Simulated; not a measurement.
SiO2 (C222₁, No. 20, 12 atoms in the cell; start mp-7648; a measured phase of this formula has another space group) was calculated with r²SCAN+rVV10 (plane waves, PAW).

Output (set-up and result lines):

```
Crystal: 12 atoms, lattice volume = 171.253 Å³
Basis set: ecut = 560 eV, 5191 PW (Γ), exchange–correlation on 120×120×192 points (27 copies of the dense FFT grid, shifted against one another)
Bands: 44, of which v1, the nominal top of the filled ones, is band 32 counted from 1 (31 counted from 0)
Symmetry: 4 space group operations
Space group: C2221 (ITA 20), of the structure as read, at distance tolerance 5.6e-5 Å
k-points: 63 of 256 (time reversal used)
Initial density: superposition of atomic densities (chi_scale 0.1, normalization cell, long waves kept (reshape's long-wave potential 0.01 eV rms))
Functional: x = r2scan, c = r2scan + rvv10(b = 11.95, C = 0.0093); τ floored in thin density (d = 2e-4 eV/Å³)
SCF iter   1: F=—  HF=-7120.891400 eV  |F-HF|=—  |Δ(HF+E_count)|=         —  Δρ=1.23e-1  dr2=2.38e1  dr2_τ=2.75e0
SCF iter   2: F=—  HF=-7115.336831 eV  |F-HF|=—  |Δ(HF+E_count)|=    5.55e0  Δρ=4.15e-2  dr2=1.37e0  dr2_τ=5.07e-1
  ...
SCF iter  10: F=—  HF=-7115.911146 eV  |F-HF|=—  |Δ(HF+E_count)|=   3.39e-9  Δρ=1.40e-6  dr2=2.26e-9  dr2_τ=2.41e-10
SCF iter  11: F=-7115.911146 eV  HF=-7115.911146 eV  |F-HF|=5.64e-11  |Δ(HF+E_count)|=  5.99e-10  Δρ=1.42e-7  dr2=2.35e-11  dr2_τ=3.03e-12
SCF 1 converged in 11 iterations: F = -7115.911146 eV  dr2 = 2.35e-11
SCF converged after 11 iterations
Free energy (F): -7115.911146 eV
Internal energy: -7115.911146 eV  (E = F + TS)
E sigma→0 (E₀):  -7115.911146 eV
Fermi energy:    4.027683 eV
--- Forces (eV/Å), atoms counted from 1 ---
  atom   1  Si     0.00011884     0.00011027    -0.00005482
  atom   2  Si    -0.00011884    -0.00011027    -0.00005482
  atom   3  Si     0.00011884    -0.00011027     0.00005482
  atom   4  Si    -0.00011884     0.00011027     0.00005482
  atom   5  O      0.00005854    -0.00002450    -0.00014744
  atom   6  O     -0.00005854     0.00002450    -0.00014744
  atom   7  O      0.00005854     0.00002450     0.00014744
  atom   8  O     -0.00005854    -0.00002450     0.00014744
  atom   9  O      0.00000000     0.00007895     0.00000000
  atom  10  O      0.00000000    -0.00007895     0.00000000
  atom  11  O     -0.00054840     0.00000000    -0.00000000
  atom  12  O      0.00054840    -0.00000000    -0.00000000
--- Stress (GPa, compression-positive) ---
       -0.001752       0.000000       0.000000
        0.000000      -0.000761       0.000000
        0.000000       0.000000      -0.000626
  P = ⅓ Tr σ = -0.0010 GPa (-0.010 kbar)
```

Problem. Write an input file that could have produced this run (the log leaves some choices open).

Solution. One answer among several that fit: 
Input:
```yaml
crystal:
  lattice:
    - [2.4178997467, -4.3834500393, 0.0]
    - [2.4178997467, 4.3834500393, 0.0]
    - [0.0, 0.0, 8.078936954]
  atoms:
    - { symbol: Si, position: [0.4448225312, 0.7707532678, 0.5630738601] }
    - { symbol: Si, position: [0.5551774688, 0.2292467322, 0.0630738601] }
    - { symbol: Si, position: [0.7707532678, 0.4448225312, 0.4369261399] }
    - { symbol: Si, position: [0.2292467322, 0.5551774688, 0.9369261399] }
    - { symbol: O, position: [0.1423606981, 0.5733286467, 0.443225723] }
    - { symbol: O, position: [0.8576393019, 0.4266713533, 0.943225723] }
    - { symbol: O, position: [0.5733286467, 0.1423606981, 0.556774277] }
    - { symbol: O, position: [0.4266713533, 0.8576393019, 0.056774277] }
    - { symbol: O, position: [0.6503891594, 0.3496108406, 0.25] }
    - { symbol: O, position: [0.3496108406, 0.6503891594, 0.75] }
    - { symbol: O, position: [0.2782753564, 0.2782753564, 0.0] }
    - { symbol: O, position: [0.7217246436, 0.7217246436, 0.5] }
basis:
  ecutwfc: 560
  ecutrho_ratio: 4
  xc_grid: 3
kpoints:
  mp_grid: { grid: [8, 8, 4] }
  band_path:
    path:
      - [0.0, 0.0, 0.0]
      - [-0.083333, 0.083333, 0.0]
      - [-0.166667, 0.166667, 0.0]
      - [-0.25, 0.25, 0.0]
      - [-0.333333, 0.333333, 0.0]
      - [-0.416667, 0.416667, 0.0]
      - [-0.5, 0.5, 0.0]
      - [-0.456516, 0.543484, 0.0]
      - [-0.413032, 0.586968, 0.0]
      - [-0.369549, 0.630451, 0.0]
      - [-0.326065, 0.673935, 0.0]
      - [0.326065, 0.326065, 0.0]
      - [0.285307, 0.285307, 0.0]
      - [0.244549, 0.244549, 0.0]
      - [0.203791, 0.203791, 0.0]
      - [0.163032, 0.163032, 0.0]
      - [0.122274, 0.122274, 0.0]
      - [0.081516, 0.081516, 0.0]
      - [0.040758, 0.040758, 0.0]
      - [0.0, 0.0, 0.166667]
      - [0.0, 0.0, 0.333333]
      - [0.0, 0.0, 0.5]
      - [0.040758, 0.040758, 0.5]
      - [0.081516, 0.081516, 0.5]
      - [0.122274, 0.122274, 0.5]
      - [0.163032, 0.163032, 0.5]
      - [0.203791, 0.203791, 0.5]
      - [0.244549, 0.244549, 0.5]
      - [0.285307, 0.285307, 0.5]
      - [0.326065, 0.326065, 0.5]
      - [-0.326065, 0.673935, 0.5]
      - [-0.369549, 0.630451, 0.5]
      - [-0.413032, 0.586968, 0.5]
      - [-0.456516, 0.543484, 0.5]
      - [-0.5, 0.5, 0.5]
      - [-0.5, 0.5, 0.333333]
      - [-0.5, 0.5, 0.166667]
      - [0.0, 0.071429, 0.0]
      - [0.0, 0.142857, 0.0]
      - [0.0, 0.214286, 0.0]
      - [0.0, 0.285714, 0.0]
      - [0.0, 0.357143, 0.0]
      - [0.0, 0.428571, 0.0]
      - [0.0, 0.5, 0.0]
      - [0.0, 0.5, 0.166667]
      - [0.0, 0.5, 0.333333]
      - [0.0, 0.5, 0.5]
      - [0.0, 0.428571, 0.5]
      - [0.0, 0.357143, 0.5]
      - [0.0, 0.285714, 0.5]
      - [0.0, 0.214286, 0.5]
      - [0.0, 0.142857, 0.5]
      - [0.0, 0.071429, 0.5]
      - [-0.083333, 0.083333, 0.5]
      - [-0.166667, 0.166667, 0.5]
      - [-0.25, 0.25, 0.5]
      - [-0.333333, 0.333333, 0.5]
      - [-0.416667, 0.416667, 0.5]
    npoints: 1
hamiltonian:
  xc: r2scan
  dispersion: rvv10
  pseudopotentials: { paw: { folder: ./paw }, kind: paw }
scf:
  occupations: { method: fermi_dirac, width: 0.01 }
  convergence: { dr2_threshold: 0.0000000012 }
output:
  forces: true
  stress: true
  eigenvalues: true
  write_bands: true
```

The PAW data were made under PBE.

A start named mp-… is a Materials Project structure, which need not be a measured phase.

The program is a quantum-chemistry and plane-wave code.
